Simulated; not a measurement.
The structure below was relaxed with r2SCAN (plane waves to 500 eV, PAW, scalar-relativistic without spin-orbit coupling).

```yaml
crystal:
  lattice:
    - [-2.99811, 2.99811, 5.98841]
    - [2.99811, -2.99811, 5.98841]
    - [2.99811, 2.99811, -5.98841]
  atoms:
    - { symbol: As, position: [0.61731, 0.14331, 0.00000] }
    - { symbol: As, position: [0.14331, 0.61731, 0.00000] }
    - { symbol: As, position: [0.38269, 0.38269, 0.52600] }
    - { symbol: As, position: [0.85669, 0.85669, 0.47400] }
    - { symbol: In, position: [0.00000, 0.00000, 0.00000] }
    - { symbol: Al, position: [0.50000, 0.50000, 0.00000] }
    - { symbol: In, position: [0.75000, 0.25000, 0.50000] }
    - { symbol: In, position: [0.25000, 0.75000, 0.50000] }
```

Q: Find the space group and the Wyckoff positions.

A: Space group I-42m (No. 121); a = b = 5.9962 Å, c = 11.9768 Å, α = β = γ = 90.00°

```
atom  site  symmetry       x       y       z
----  ----  --------  ------  ------  ------
As      8i       ..m  0.2630  0.2630  0.1197
In      2a      -42m  0.0000  0.0000  0.0000
Al      2b      -42m  0.0000  0.0000  0.5000
In      4d      -4..  0.0000  0.5000  0.2500
```

Q: Describe the coordination.

A: The crystal has 16 atoms in its conventional cell. Lattice parameters: a = 5.9962 Å, b = 5.9962 Å, c = 11.9768 Å, α = 90.00°, β = 90.00°, γ = 90.00°. As is coordinated by 1 Al at 2.469 Å and 3 In at 2.635–2.651 Å (tetrahedral). In1 is surrounded by 4 As at 2.651 Å (tetrahedral). Al is coordinated by 4 As at 2.469 Å (tetrahedral). In2 sees 4 As at 2.635 Å (tetrahedral). (Neighbours: up to the widest gap in distance over summed covalent radii, below 1.35, at either atom; cation-cation and far metal-metal contacts left out.)

These are small ordered cells, not random alloys; other orderings at the same x differ. Whether these cells are dynamically stable was not tested. The cell was made from AlAs by this change: x(In) = 0.75, 8 atoms, I-42m.

The program is a quantum-chemistry and plane-wave code.
